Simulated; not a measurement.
Response to strain in Mg2Si

Base system: Mg2Si (space group Fm-3m, No. 225).

```yaml
crystal:
  lattice:
    - [0.00000, 3.16984, 3.16984]
    - [3.16984, 0.00000, 3.16984]
    - [3.16984, 3.16984, 0.00000]
  atoms:
    - { symbol: Si, position: [0.00000, 0.00000, 0.00000] }
    - { symbol: Mg, position: [0.25000, 0.25000, 0.25000] }
    - { symbol: Mg, position: [0.75000, 0.75000, 0.75000] }
```

Cartesian axes are those of the cell as printed.

Strains are applied to the cell and any free atomic positions relax; under biaxial strain the out-of-plane vector relaxes too; under stress the whole cell relaxes.

Computed with DFT with r2SCAN, PAW potentials and a 500 eV plane-wave cutoff, without spin-orbit coupling, earlier PAW set.

```json
[
 {"change": "base", "band gap": "0.45 eV", "shortest interatomic distance": "2.745 Å", "gap character": "indirect, Γ → X"},
 {"change": "biaxial strain −3.83 %, plane normal [001], relaxed out of plane", "band gap": "0.20 eV", "shortest interatomic distance": "2.690 Å", "gap character": "indirect, Γ → X"},
 {"change": "biaxial strain +2.41 %, plane normal [001], relaxed out of plane", "band gap": "0.30 eV", "shortest interatomic distance": "2.782 Å", "gap character": "indirect, Γ → M"},
 {"change": "biaxial strain −4.44 %, plane normal [110], relaxed out of plane", "band gap": "zero", "shortest interatomic distance": "2.636 Å", "gap character": "–"},
 {"change": "biaxial strain −1.08 %, plane normal [111], relaxed out of plane", "band gap": "0.39 eV", "shortest interatomic distance": "2.722 Å", "gap character": "indirect, Γ → F"},
 {"change": "isotropic strain +3.99 %", "band gap": "0.56 eV", "shortest interatomic distance": "2.855 Å", "gap character": "indirect, Γ → X"},
 {"change": "uniaxial strain ε_xx = +2.38 %", "band gap": "0.40 eV", "shortest interatomic distance": "2.767 Å", "gap character": "indirect, Γ → X"},
 {"change": "uniaxial strain ε_zz = +1.50 %", "band gap": "0.42 eV", "shortest interatomic distance": "2.759 Å", "gap character": "indirect, Γ → X"},
 {"change": "tensor shear ε_xy = +0.32 %", "band gap": "0.43 eV", "shortest interatomic distance": "2.740 Å", "gap character": "indirect, Γ → X"},
 {"change": "uniaxial stress, 5 GPa tension along x", "band gap": "0.33 eV", "shortest interatomic distance": "2.775 Å", "gap character": "indirect, Γ → X"}
]
```

The mesh was chosen for an insulator and is coarse for the gapless case. Beyond what the load breaks, stability against distortions was not tested. The final runs are not spin-polarised. A zero or small gap of Mg2Si under biaxial strain −3.83 %, plane normal [001], relaxed out of plane and Mg2Si under biaxial strain −4.44 %, plane normal [110], relaxed out of plane can be the functional's error rather than a property of the material. Labels are those of the standard path for the cell's own space group.
